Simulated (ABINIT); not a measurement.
Converging the k-point mesh: GaN (R3m, 2 atoms in the cell)

```xyz
2
Lattice="0.0000 2.2487 2.2487 2.2487 0.0000 2.2487 2.2487 2.2487 0.0000" Properties=species:S:1:pos:R:3 pbc="T T T"
Ga     0.0289     0.0289     0.0289
N      1.1243     1.1243     1.1243
```

Level of theory: PBE, norm-conserving pseudopotentials (PseudoDojo nc-sr-05 PBE standard) (plane waves; ABINIT 10.0.3).

Base settings: pseudos = [Ga.upf, N.upf]; ecut = 42 Ha; ixc = 11; occopt = 3; tsmear = 0.02 eV; ngkpt = 5 5 5; nshiftk = 1; shiftk = 0 0 0; potentials = PseudoDojo nc-sr-05 PBE standard; nband = 14.

Only quantities that move along the ladder and can be compared are tabulated.

The count of work is k-points × plane waves × bands × iterations; it is no time. Core times come from one kind of shared machine, to one figure; runs under 30 s give none.

The starting cell has typed, rounded lattice constants, without a prior relaxation at this level. Its lattice was rescaled by up to half a per cent. One atom was moved a little off its site on purpose. In the base run, with a pressure of about 7 GPa the cell is away from its equilibrium volume at this level.

```tsv
ngkpt	free energy less the last step's (meV/atom)	pressure (GPa)	largest difference of a force vector from the last step's (eV/Å)	gap on the mesh (eV)	count of work / last	core time / last (rough)
2 2 2	857.60	10.17	0.017	1.509	0.0019	–
3 3 3	146.65	7.06	0.002	1.678	0.0058	–
4 4 4	31.32	6.68	0.001	1.725	0.013	–
5 5 5	7.83	6.67	0.000	1.738	0.018	–
6 6 6	2.22	6.71	0.000	1.742	0.031	0.04
7 7 7	0.70	6.73	0.000	1.743	0.043	0.04
8 8 8	0.24	6.74	0.000	1.744	0.063	0.08
9 9 9	0.09	6.75	0.000	1.744	0.083	0.09
10 10 10	0.04	6.75	0.000	1.744	0.11	0.1
11 11 11	0.02	6.75	0.000	1.744	0.14	0.2
13 13 13	0.00	6.75	0.000	1.744	0.22	0.3
15 15 15	0.00	6.75	0.000	1.744	0.34	0.3
18 18 18	0.00	6.75	0.000	1.744	0.57	0.6
22 22 22	0.00	6.75	0.000	1.744	1.0	1
```

Coarsest ngkpt that holds the free energy within 2 meV/atom of the last step, with all finer ones: 7 7 7, at 0.043 of the last step's count of work and about 0.04 of the last step's time; the step before is off by 2.2 meV/atom.

Coarsest ngkpt that holds the forces within 0.005 eV/Å of the last step, with all finer ones: 3 3 3, at 0.0058 of the last step's count of work; the step before is off by 0.017 eV/Å.
